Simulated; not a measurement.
# LiAlO2 (R-3m, No. 166; structure not from a measured cell): properties by level of theory

```tsv
level (code)	lattice constant a (Å)	c axis length (Å)
LDA	…	13.944
PBE-D3(BJ)	…	14.100
r²SCAN+rVV10	2.792	14.103
```

Question: Some entries are withheld; supply them.

Answer: 
- LDA, lattice constant a (Å): 2.772
- PBE-D3(BJ), lattice constant a (Å): 2.799

Caveats: the relaxation could not lower the start's symmetry, so the cell can be a saddle point above a distorted one (LDA, PBE-D3(BJ), r²SCAN+rVV10). The program's density-functional and Hartree–Fock values are scalar-relativistic unless marked +SOC, with PAW data made under PBE.

Computed values are for the static lattice.
